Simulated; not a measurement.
Start of a relaxation of (CdSe)6/(CdTe)4 wurtzite (10-10) superlattice on CdTe (CdTe held in this type, which need not be the stable form):

```xyz
40
Lattice="4.6752 0.0000 0.0000 0.0000 7.6654 0.0000 0.0000 0.0000 37.9678" Properties=species:S:1:pos:R:3 pbc="T T T"
Cd     0.0000     0.0000     0.0000
Se     0.0000     2.8822     0.0000
Cd     2.3376     3.8327     1.2098
Se     2.3376     6.7149     1.2098
Cd     2.3376     0.0000     3.6293
Se     2.3376     2.8822     3.6293
Cd     0.0000     3.8327     4.8391
Se     0.0000     6.7149     4.8391
Cd     0.0000     0.0000     7.2586
Se     0.0000     2.8822     7.2586
Cd     2.3376     3.8327     8.4684
Se     2.3376     6.7149     8.4684
Cd     2.3376     0.0000    10.8879
Se     2.3376     2.8822    10.8879
Cd     0.0000     3.8327    12.0977
Se     0.0000     6.7149    12.0977
Cd     0.0000     0.0000    14.5173
Se     0.0000     2.8822    14.5173
Cd     2.3376     3.8327    15.7270
Se     2.3376     6.7149    15.7270
Cd     2.3376     0.0000    18.1466
Se     2.3376     2.8822    18.1466
Cd     0.0000     3.8327    19.3563
Se     0.0000     6.7149    19.3563
Cd     0.0000     0.0000    21.9154
Te     0.0000     2.8822    21.9154
Cd     2.3376     3.8327    23.2648
Te     2.3376     6.7149    23.2648
Cd     2.3376     0.0000    25.9634
Te     2.3376     2.8822    25.9634
Cd     0.0000     3.8327    27.3128
Te     0.0000     6.7149    27.3128
Cd     0.0000     0.0000    30.0114
Te     0.0000     2.8822    30.0114
Cd     2.3376     3.8327    31.3607
Te     2.3376     6.7149    31.3607
Cd     2.3376     0.0000    34.0594
Te     2.3376     2.8822    34.0594
Cd     0.0000     3.8327    35.4087
Te     0.0000     6.7149    35.4087
```

Level of theory: PBE (plane waves to 420 eV, PAW). No spin–orbit coupling. Its k-point mesh 5×3×1, Fermi–Dirac width 0.01 eV.

Held fixed: cell quantities a, b, angles; free forces relaxed under 0.02 eV/Å.

Question: What does it relax into, and how much energy is released?

Answer: The energy falls by 0.455 eV, and the end has space group Pmc2_1, which the start had and the run cannot lower.

```xyz
40
Lattice="4.6752 0.0000 0.0000 0.0000 7.6654 0.0000 0.0000 0.0000 37.5090" Properties=species:S:1:pos:R:3 pbc="T T T"
Cd     0.0000     0.1119     0.1129
Se     0.0000     2.8891     0.1692
Cd     2.3376     3.9175     1.2512
Se     2.3376     6.7192     1.1481
Cd     2.3376     0.0658     3.6410
Se     2.3376     2.8758     3.7436
Cd     0.0000     3.8942     4.8210
Se     0.0000     6.7005     4.6945
Cd     0.0000     0.0551     7.1900
Se     0.0000     2.8620     7.3133
Cd     2.3376     3.8860     8.3791
Se     2.3376     6.6926     8.2490
Cd     2.3376     0.0533    10.7434
Se     2.3376     2.8599    10.8735
Cd     0.0000     3.8878    11.9324
Se     0.0000     6.6947    11.8092
Cd     0.0000     0.0615    14.3014
Se     0.0000     2.8678    14.4279
Cd     2.3376     3.8985    15.4814
Se     2.3376     6.7085    15.3788
Cd     2.3376     0.0848    17.8712
Se     2.3376     2.8865    17.9743
Cd     0.0000     3.9446    19.0095
Se     0.0000     6.7218    18.9532
Cd     0.0000    -0.0722    21.5050
Te     0.0000     2.8169    21.6430
Cd     2.3376     3.7919    22.9702
Te     2.3376     6.6618    22.8833
Cd     2.3376    -0.0321    25.5820
Te     2.3376     2.8358    25.6632
Cd     0.0000     3.8042    27.0019
Te     0.0000     6.6729    26.9338
Cd     0.0000    -0.0285    29.6295
Te     0.0000     2.8402    29.6975
Cd     2.3376     3.8006    31.0494
Te     2.3376     6.6685    30.9682
Cd     2.3376    -0.0408    33.6612
Te     2.3376     2.8291    33.7481
Cd     0.0000     3.7605    35.1264
Te     0.0000     6.6496    34.9884
```
